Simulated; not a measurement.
SiO2 (P4₃2₁2, No. 96) was calculated with PBEsol (plane waves, PAW).

Run with plane-wave cutoff 520 eV, 8×8×6 k mesh (along the axes of the cell as run), Fermi–Dirac smearing 0.01 eV, scalar-relativistic PAW data made under PBE.

Cell (relaxed with PBEsol):

```
O2Si
1.0
    5.03177     0.00000     0.00000
    0.00000     5.03177     0.00000
    0.00000     0.00000     7.01649
Si O
4 8
Cartesian
  1.01863   1.01863   0.00000
  1.49726   3.53451   5.26237
  4.01314   4.01314   3.50824
  3.53451   1.49726   1.75412
  3.02340   3.72244   4.75579
  3.82521   0.50752   3.00166
  2.00837   1.30933   1.24754
  1.20655   4.52425   6.50991
  0.50752   3.82521   4.01482
  1.30933   2.00837   5.76895
  4.52425   1.20655   0.50658
  3.72244   3.02340   2.26070
```

**Question.** Predict the band gap.

**Answer.** 
- band gap: 5.57 eV (direct)

It cost roughly 3 core-minutes of CPU time.

The program is a code for electronic structure.
